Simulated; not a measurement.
The structure below was relaxed with PBE (plane waves to 420 eV, PAW, scalar-relativistic without spin-orbit coupling), earlier PAW set.

```yaml
crystal:
  lattice:
    - [6.03652, 0.00000, 0.00000]
    - [0.00000, 3.28455, 0.00000]
    - [0.00000, 0.00000, 6.62035]
  atoms:
    - { symbol: W, position: [0.50630, 0.25000, 0.67110] }
    - { symbol: W, position: [0.00630, 0.25000, 0.82890] }
    - { symbol: W, position: [0.49370, 0.75000, 0.32890] }
    - { symbol: W, position: [0.99370, 0.75000, 0.17110] }
    - { symbol: Ge, position: [0.66890, 0.25000, 0.06295] }
    - { symbol: Ge, position: [0.16890, 0.25000, 0.43705] }
    - { symbol: Ge, position: [0.33110, 0.75000, 0.93705] }
    - { symbol: Ge, position: [0.83110, 0.75000, 0.56295] }
```

### Question
Find the space group and the Wyckoff positions.

### Answer
Space group Pnma (No. 62); a = 6.0365 Å, b = 3.2845 Å, c = 6.6204 Å, α = 90.00°, β = 90.00°, γ = 90.00°

| atom | site | symmetry | x | y | z |
|---|---|---|---|---|---|
| W | 4c | .m. | 0.0063 | 0.2500 | 0.8289 |
| Ge | 4c | .m. | 0.1689 | 0.2500 | 0.4371 |

### Question
Describe the coordination.

### Answer
The crystal has 8 atoms in its conventional cell. Cell: a = 6.0365 Å, b = 3.2845 Å, c = 6.6204 Å, α = β = γ = 90.00°. W is surrounded by 6 Ge at 2.559–2.774 Å and 2 W at 2.799 Å and 4 W at 3.194–3.285 Å. Ge sees 6 W at 2.559–2.774 Å and 2 Ge at 2.748 Å. (Neighbours: up to the widest gap in distance over summed covalent radii, below 1.35, at either atom; cation-cation and far metal-metal contacts left out.)

Whether these cells are dynamically stable was not tested. The final runs are not spin-polarised. The cell was made from PtGe by this change: Pt → W; the result is a hypothetical phase, not in the database extracts checked. WGe changed shape or symmetry markedly on relaxing and may have left the parent's structure type.

The program is an electronic-structure code.
